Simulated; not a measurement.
# PbTe: response to strain

Take PbTe in the rock salt structure (space group Fm-3m, No. 225; a = 6.534 Å, relaxed at the level below) as the base.

Strains are applied to the cell and any free atomic positions relax.

Computed with r2SCAN (PAW, spin-orbit coupling left out).

Candidates:
(a) isotropic strain +1.00 %
(b) isotropic strain +2.00 %
(c) isotropic strain +3.00 %
(d) isotropic strain +2.50 %
(e) isotropic strain +1.50 %

Notes on the quantities. energy relative to the base: free energy F.

**Question.** By roughly how many meV/atom does each strain raise the energy above the base? List them lowest first.

**Answer.** (a) isotropic strain +1.00 % (+4.0 meV/atom), (e) isotropic strain +1.50 % (+8.8 meV/atom), (b) isotropic strain +2.00 % (+15 meV/atom), (d) isotropic strain +2.50 % (+24 meV/atom), (c) isotropic strain +3.00 % (+33 meV/atom)

No phonon test of stability was made.
